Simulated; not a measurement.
Input:

```yaml
crystal:
  lattice:
    - [4.84966, 0.00000, 0.00000]
    - [2.42483, 4.19993, 0.00000]
    - [2.42483, -1.39998, 4.67231]
  atoms:
    - { symbol: V, position: [0.68086, 0.65957, 0.97871] }
    - { symbol: V, position: [0.31914, 0.34043, 0.02129] }
    - { symbol: V, position: [0.31914, 0.84043, 0.52129] }
    - { symbol: V, position: [0.68086, 0.15957, 0.47871] }
    - { symbol: O, position: [0.82449, 0.75000, 0.25000] }
    - { symbol: O, position: [0.17551, 0.25000, 0.75000] }
    - { symbol: O, position: [0.50000, 0.57449, 0.75000] }
    - { symbol: O, position: [0.50000, 0.42551, 0.25000] }
    - { symbol: O, position: [0.82449, 0.92551, 0.75000] }
    - { symbol: O, position: [0.17551, 0.07449, 0.25000] }
```

Spin-polarised, with starting moments of sign V+ V+ V+ V+ O0 O0 O0 O0 O0 O0.

Level of theory: PBEsol, PAW, 420 eV (no SOC), earlier PAW set. Γ-centred 12×12×12 mesh, Fermi–Dirac width 0.05 eV.

Q: Predict the band gap, space group and pressure.

A: 
- Band gap: zero
- Space group: R-3c (No. 167)
- Pressure (mean of the normal stresses, compression positive): -3.2 GPa

Other magnetic orders, which the real material may have, were not ruled out. The cells carry an imposed strain or load. No phonon test of stability was made. No Hubbard U is applied, and correlation can decide whether such a compound is a metal. The cell was made from V₂O₃ in the corundum structure (space group R-3c, No. 167; ferromagnetic) by this change: biaxial strain +1.56 %, plane normal [001], relaxed out of plane.
